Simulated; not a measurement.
Results of PBE-D3(BJ) (plane waves, PAW) for FeB (Cmcm, No. 63; start mp-1007881; another space group than a measured phase of this formula).

Settings: plane-wave cutoff 500 eV, ferromagnetic order (Fe moments parallel), scalar-relativistic PAW data made under PBE.

Cell (relaxed at this level):

```
CELL_PARAMETERS angstrom
      1.42927    -3.72015     0.00000
      1.42927     3.72015     0.00000
      0.00000     0.00000     2.93219
ATOMIC_POSITIONS crystal
  Fe 0.85775 0.14225 0.75000
  Fe 0.14225 0.85775 0.25000
  B  0.57035 0.42965 0.75000
  B  0.42965 0.57035 0.25000
```

Task: Give the computed magnetic moment (largest site, within a sphere).

Result: 
* **magnetic moment (largest site, within a sphere)**: 1.28 μB

Note: the magnetic order was assumed, not searched for or taken from measurement; the relaxation could not lower the start's symmetry, so the cell can be a saddle point above a distorted one.

Moments are spin moments.

Computed values are for the static lattice.

A start named mp-… is a Materials Project structure, which can be a computed phase never made.

The program is a code for electronic structure.
